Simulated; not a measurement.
Mg2Si: response to strain

Take Mg2Si (space group P4/nmm, No. 129; a = 4.141 Å, c = 6.907 Å; a cell from a computed database, metallic here, and not the known cubic antifluorite phase, which is a semiconductor) as the base. Axes: x, y, z lie along a, b, c of the conventional cell.

Strains are applied to the cell and any free atomic positions relax; under stress the whole cell relaxes.

All numbers come from PBEsol (PAW; 420 eV plane waves; no spin-orbit coupling).

Notes on the quantities. energy relative to the base: free energy F.

```json
[
 {"variant": "base", "energy relative to the base": "0 meV/atom", "shortest interatomic distance": "2.671 Å", "largest internal atomic displacement": "–"},
 {"variant": "isotropic strain +3.75 %", "energy relative to the base": "+39 meV/atom", "shortest interatomic distance": "2.772 Å", "largest internal atomic displacement": "?"},
 {"variant": "isotropic strain +3.79 %", "energy relative to the base": "+40 meV/atom", "shortest interatomic distance": "2.773 Å", "largest internal atomic displacement": "?"},
 {"variant": "uniaxial strain ε_xx = +5.95 %", "energy relative to the base": "+19 meV/atom", "shortest interatomic distance": "2.680 Å", "largest internal atomic displacement": "0.033 Å"},
 {"variant": "uniaxial stress, 0.5 GPa tension along x", "energy relative to the base": "+0.2 meV/atom", "shortest interatomic distance": "2.670 Å", "largest internal atomic displacement": "–"}
]
```

### Question
Some entries are withheld; estimate them.

### Answer

- isotropic strain +3.75 %, largest internal atomic displacement: 0.030 Å
- isotropic strain +3.79 %, largest internal atomic displacement: 0.031 Å

Without a gap, meshes like the base's 11×11×7 leave anisotropic stresses uncertain by several tenths of a GPa, and small strain energies with them. Beyond what the load breaks, stability against distortions was not tested. All final runs are without spin polarisation.
